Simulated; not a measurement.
Consider the following.

End structure of a constructed model of the (111) surface of silicon, (√3x√3)R30° Sb adatom at H3 (bottom of the slab: 3 F on 3 bottom sites):

```xyz
28
Lattice="5.8018 3.3497 0.0000 -5.8018 3.3497 0.0000 0.0000 0.0000 29.5000" Properties=species:S:1:pos:R:3 pbc="T T T"
Si     0.0000     0.0000     9.7923
Si    -1.9339     3.3497     9.7923
Si     1.9339     3.3497     9.7923
Si    -3.8679     2.2331    10.5818
Si     0.0000     2.2331    10.5818
Si     3.8679     2.2331    10.5818
Si    -3.8562     2.2264    12.9485
Si    -0.0117     2.2264    12.9485
Si     3.8679     2.2466    12.9485
Si    -1.9339     1.1166    13.8021
Si     1.9339     1.1166    13.7032
Si     0.0000     4.4662    13.7032
Si    -1.9339     1.1166    16.2126
Si     1.9339     1.1166    16.0540
Si     0.0000     4.4662    16.0540
Si     0.0584    -0.0337    16.8929
Si    -1.9339     3.4171    16.8929
Si     1.8756     3.3160    16.8929
Si     0.0805    -0.0465    19.2681
Si    -1.9339     3.4427    19.2681
Si     1.8534     3.3032    19.2681
Si    -3.7087     2.1412    20.0797
Si    -0.1592     2.1412    20.0797
Si     3.8679     2.4169    20.0797
F      0.0091    -0.0053     8.1735
F     -1.9339     3.3602     8.1735
F      1.9248     3.3444     8.1735
Sb    -1.9339     1.1166    21.9920
```

Set-up: 28 atoms, 13.3 Å thick at the start with caps and adatoms (thin: gaps and levels are the slab's own); mesh 3x3x1; 0.025 eV smearing; dipole correction on; single point; on the structure that PBE left under its start's symmetry; no spin, no spin-orbit, no U. In PBE it lies 0.18 eV a 1x1 cell over the lowest computed structure of the same composition ((√3x√3)R30° Sb adatom at T4).

### Question
What is the computed highest filled level below the top vacuum level (HSE06, at the PBE geometry)?

### Answer
4.88 eV

### Question
Estimate the gap of the slab on its k-mesh that HSE06, at the PBE geometry returns for this input.

### Answer
0.84 eV
